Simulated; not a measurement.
An H-capped diamond nanowire along [100], 9 atoms a period besides the caps, relaxed period 3.741 Å, atoms relaxed at each strain.

```json
[
 {"strain": "-0.015", "energy (meV a period)": "+18.9", "axial force (nN)": "-1.07"},
 {"strain": "+0.015", "energy (meV a period)": "+16.4", "axial force (nN)": "+0.98"}
]
```

These are PBE (plane waves to 420 eV, PAW) values and carry that method's errors. Mesh 1×1×10. No spin polarisation. Isolated but for its images some 11 Å away. An idealised model, cut from the bulk lattice. Symmetry and one short period hold its shape; lower forms weren't sought. Buckling under compression is shut out by symmetry and the short period. Energies are free energies at a Fermi–Dirac width of 0.02 eV, from the unstrained cell.

Largest distance between nuclei across the axis 5.0 Å.

Task: Work out the axial stiffness dF/dε in two ways, and what it means for a modulus.

Result: From the forces: (+0.98 − (-1.07))/0.030 = 68.3 nN. From the energies: (E₊ + E₋)/(ε² c) = 0.0353 eV/(0.015² × 3.741 Å) = 41.94 eV/Å = 67.2 nN. The two agree to within 2 %. A modulus needs an area, which is a convention at this size: a disc as wide as the nuclei (5.0 Å) gives 348 GPa, one 2.5 Å wider 155 GPa.
